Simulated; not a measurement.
The starting structures come from a database of crystals and need not be the phases stable at ambient conditions.

Consider the following.

```xyz
6
Lattice="4.2218 0.0000 0.0000 0.0000 7.4048 0.0000 1.5721 0.0000 3.9309" Properties=species:S:1:pos:R:3 pbc="T T T"
Ag     5.1495     5.5536     3.5220
Ag     0.6444     1.8512     0.4089
Ag     2.8970     0.0000     1.9654
Ag     2.8970     3.7024     1.9654
S      1.5981     5.5536     1.1194
S      4.1958     1.8512     2.8115
```

Space group of this cell: P2_1/m. The cell is taken as given; by PBEsol its mean pressure is -3.1 GPa.

Method: PBEsol (plane waves, PAW).

The current runs along the normal of the first two printed vectors; no spin-orbit coupling. Scaled by the factor s: both lengths across the current (ions clamped). Meshes 8×4×8 and 8×4 across the current in all rows.

| s | mean pressure (GPa) | slowest mid-gap decay constant κ (1/Å) |
|---|---|---|
| 0.98 | -0.4 | ? |
| 1.00 | -3.1 | 0.124 |
| 1.02 | -5.3 | 0.144 |

Take the slope of the slowest mid-gap decay constant κ against ln s from the two given rows, extrapolate to s = 0.98, and say what the run there gives.

Slope = (0.144 − 0.124) / ln 1.02 = 1.01 1/Å. The line gives 0.124 + (1.01) × ln 0.98 = 0.104 1/Å. The run gives 0.110 1/Å, 0.006 1/Å over the line, 31 % of the predicted step.
